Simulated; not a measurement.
**Response to strain in BaTe**

Start from BaTe in the rock salt structure (space group Fm-3m, No. 225; a = 6.941 Å). Axes: x, y, z lie along the cube axes.

Strains are applied to the cell and any free atomic positions relax.

Method: PBEsol (PAW; 420 eV plane waves; spin-orbit coupling left out).

Notes on the quantities. energy relative to the base: free energy F.

| uniaxial strain ε_zz (%) | energy relative to the base (meV/atom) |
|---|---|
| -3 | 10.5 |
| -2.5 | 7.1 |
| -2 | 4.5 |
| -1.5 | 2.5 |
| -1 | 1.1 |
| -0.5 | ? |
| 0 | 0.0 |

Task: Fit ΔE = Aε² + Bε³ (ε in %) to the rows shown and predict the withheld row.

Result: Least squares on the printed values gives A = 1.04 and B = -0.042 meV/atom (largest residual 0.0 meV/atom); this predicts 0.3 meV/atom, and the run gives 0.3 meV/atom, in agreement.

Stability against distortions was not tested.
